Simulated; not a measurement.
Structures of equal composition on the (111) surface of silicon (Si plane on top): 2x2 Si adatom at H3; 2x2 Si adatom at T1; 2x2 Si adatom at T4. The slabs share one bottom face, and each structure is named by its start. These are constructed structures in small cells; real faces may alloy, dewet or reconstruct in larger ones, and not all known structures of the face are among them. Slabs of about 13 Å with all that they carry, Fermi-Dirac smearing of 0.025 eV. Bottom of the slabs: F caps. Relaxed from the named starts with such symmetry as they have, on meshes of like density; energies extrapolated to zero smearing; no spin-orbit coupling, no U. Spin-polarised runs, if any, are marked in brackets, and their order is one that fits the cell; the others ran without spin. Where a second, spin-polarised start was run, the lower counts.

The numbers are results of PBE (plane waves to 420 eV, PAW), not measurements.

Order them by energy per 1x1 cell (lowest first) at the level PBE.

2x2 Si adatom at T4 (0.000 eV), 2x2 Si adatom at H3 (0.093 eV, no gap over 0.04 eV on the mesh), 2x2 Si adatom at T1 (0.659 eV, a narrow gap of 0.14 eV by band count)
